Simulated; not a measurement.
Formation energies carbides, borides, silicides and germanides: r2SCAN from PBE

Each is the energy of the compound less that of its elements in their usual solids (graphite, black P, α-B, solid Br, I and Hg) or diatomic gases, per atom. Values in eV/atom. Rows that turn metallic or change their spin order or moment between the two levels are left out.

All numbers come from an electronic-structure code, plane waves with PAW, the program's default PAW set, cutoff 420 eV, 500 eV for r2SCAN. The structures are at rest with PBE+D3(BJ); other levels are single points on them. Neutral cells; Fermi-Dirac smearing of at most 0.10 eV in the solids, energies taken to zero width. The lattices are those relaxed with PBE+D3(BJ), so at other levels the solids can be strained, which adds to the spread. A dispersion term (D3(BJ), or D4 for r2SCAN) was computed beside these levels and is taken off wherever the name lacks it. Nuclei at rest; no vibrational terms. Spin-orbit coupling is left out. † marks rows with a model cell or a structure that isn't matched here to a measured phase.
- A relaxation runs on a coarser mesh than the energies (row 8).

```json
[
 {"system": "1. WSi12 (P6/mmm) †", "spin state with PBE": "solids without spin", "PBE": "0.37", "r2SCAN": "0.46"},
 {"system": "2. WC (P-6m2)", "spin state with PBE": "solids without spin", "PBE": "-0.15", "r2SCAN": "-0.18"},
 {"system": "3. KC8 (P6/mmm) †", "spin state with PBE": "solids without spin", "PBE": "-0.04", "r2SCAN": "-0.05"},
 {"system": "4. SiGeC2 (P3m1) †", "spin state with PBE": "solids without spin", "PBE": "0.13", "r2SCAN": "0.05"},
 {"system": "5. MgC6 (P6₃/mmc) †", "spin state with PBE": "solids without spin", "PBE": "0.25", "r2SCAN": "0.24"},
 {"system": "6. Ta2ZnC (P6₃/mmc) †", "spin state with PBE": "solids without spin", "PBE": "-0.41", "r2SCAN": "-0.45"},
 {"system": "7. PtC (zinc blende) †", "spin state with PBE": "solids without spin", "PBE": "0.88", "r2SCAN": "0.89"},
 {"system": "8. LiC18 (P-62m) †", "spin state with PBE": "solids without spin", "PBE": "-0.01", "r2SCAN": "[?]"}
]
```

Problem. Use a least-squares line through the complete rows, the r2SCAN value on the PBE value, to estimate the missing value.

Solution. With x = the PBE value and y = the r2SCAN value, the seven complete rows give Σx = 1.03, Σy = 0.96, Σx² = 1.1829, Σxy = 1.2334. The slope is b = (nΣxy − ΣxΣy)/(nΣx² − (Σx)²) = 1.059 and the intercept a = (Σy − bΣx)/n = -0.019 eV/atom. The fitted rows themselves scatter about the line by 0.04 eV/atom (root mean square; median size 0.01), most for row 1 (0.09). For row 8, x = -0.01 gives y = -0.019 + (1.059) × (-0.01) = -0.03 eV/atom. The run itself gives -0.01 eV/atom, so the line misses by 0.02 eV/atom.
